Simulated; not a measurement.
Consider Mg in the hcp (Mg type) structure (space group P6_3/mmc, No. 194; relaxed with 0.1 eV smearing).

```
CELL_PARAMETERS angstrom
      3.19522     0.00000     0.00000
     -1.59761     2.76714     0.00000
      0.00000     0.00000     5.19658
ATOMIC_POSITIONS crystal
  Mg 0.66667 0.33333 0.75000
  Mg 0.33333 0.66667 0.25000
```

Cartesian axes are those of the cell as printed.

Method: PBE (PAW, scalar-relativistic without spin-orbit coupling).

Modification: the cell is stretched by 2.50 % along x with no lateral relaxation, atoms relaxed at fixed cell.

Problem. Predict the stress tensor and what it implies for the stiffness.

Solution. Stress of the strained cell less that of the base (GPa, compression positive):
```
   -1.4     0.0     0.0
    0.0    -0.6     0.0
    0.0     0.0    -0.5
```

Then −Δσ_ii/ε with ε = 0.0250 gives secant stiffness values (nonlinear terms included at this strain): C11 ≈ 57 GPa, C12 ≈ 23 GPa and C13 ≈ 20 GPa.

No phonon test of stability was made.
